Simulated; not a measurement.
**Several settings converged on ScF₃ (R32, 4 atoms in the cell)**

```
ScF3
1.0
    2.86541     1.65434     2.33814
   -2.86541     1.65434     2.33814
    0.00000    -3.30869     2.33814
Sc F
1 3
Direct
  0.00000   0.00000   0.00000
  0.50000   0.00193   0.99807
  0.99807   0.50000   0.00193
  0.00193   0.99807   0.50000
```

Base method: LDA (PW92), default PAW files made with PBE (plane waves).

Base settings: basis.ecutwfc = 420 eV; kpoints.mp_grid.grid = 6 6 6; hamiltonian.xc = lda; hamiltonian.pseudopotentials = {kind: paw} (the program's default PAW files); scf.occupations.method = fixed.

The count of work is k-points × plane waves × bands × iterations; it is no time. 

**Zone-centre phonons against the cutoff**

In this ladder: phonons.method = dfpt; phonons.dielectric = true; phonons.rigid_motions = translations.

The mesh stays at the base's, so the ladder's end is converged at best in this setting alone.

Frequencies are those of the unrelaxed cell, without the LO-TO term of polar crystals.

Only quantities that move along the ladder and can be compared are tabulated.

ε∞ and Born charges come from denser meshes that the program picks itself.

```tsv
basis.ecutwfc	highest zone-centre frequency (cm⁻¹)	lowest optical frequency (cm⁻¹)	largest Born charge (mean of the diagonal) (e)	mean ε∞
210 eV	587.5	207.5	4.126	2.235
250 eV	371.1	167.2	4.038	2.241
295 eV	342.7	116.4	3.973	2.252
355 eV	397.0	147.9	3.969	2.259
420 eV	396.4	145.7	3.972	2.261
630 eV	395.9	145.3	3.972	2.261
```

Coarsest basis.ecutwfc that holds the largest Born charge (mean of the diagonal) within 0.01 e of the last step, with all finer ones: 295 eV; the step before is off by 0.066 e.

Coarsest basis.ecutwfc that holds the mean ε∞ within 0.01 of the last step, with all finer ones: 295 eV; the step before is off by 0.020.

Coarsest basis.ecutwfc that holds the highest zone-centre frequency within 5 cm⁻¹ of the last step, with all finer ones: 355 eV; the step before is off by 53 cm⁻¹.

**Zone-centre phonons against the SCF threshold**

In this ladder: phonons.method = dfpt; phonons.dielectric = true; phonons.rigid_motions = translations.

The mesh stays at the base's, so the ladder's end is converged at best in this setting alone.

Only quantities that move along the ladder and can be compared are tabulated.

ε∞ and Born charges come from denser meshes that the program picks itself.

```csv
scf.convergence.dr2_threshold,largest Born charge (mean of the diagonal) (e)
0.001 eV,4.034
1e-05 eV,3.974
1e-07 eV,3.972
1e-09 eV,3.971
1e-11 eV,3.972
```

Coarsest scf.convergence.dr2_threshold that holds the largest Born charge (mean of the diagonal) within 0.01 e of the last step, with all finer ones: 1e-05 eV; the step before is off by 0.062 e.

**The size of the supercell around a displaced atom**

On ScF3 (R32, 4 atoms in the cell), and larger cells.

In this ladder: scf.occupations.method = fermi_dirac; scf.occupations.width = 0.05 eV.

Steps: 1 x 1 x 1 supercell, one F atom moved by 0.02 angstrom along z; 2 x 1 x 1 supercell, one F atom moved by 0.02 angstrom along z; and so on, with the mesh thinned in proportion.

Only quantities that move along the ladder and can be compared are tabulated.

| atoms | largest change of a force by the displacement (eV/Å) | count of work / last |
|---|---|---|
| 4 | 0.1061 | 0.043 |
| 8 | 0.1069 | 0.086 |
| 16 | 0.1076 | 0.17 |
| 32 | 0.1580 | 0.34 |
| 72 | 0.1572 | 1.0 |

Smallest size that holds the largest change of a force by the displacement within 0.005 eV/Å of the last step, with all finer ones: 32, at 0.34 of the last step's count of work; the step before is off by 0.050 eV/Å.

On the base run: the starting cell comes from a database of computed structures (which also holds hypothetical and non-ambient phases and stackings), without a prior relaxation at this level. Its lattice was rescaled by up to half a per cent. In the base run, with a pressure of about -6 GPa the cell is away from its equilibrium volume at this level.

Keys are those of the program.
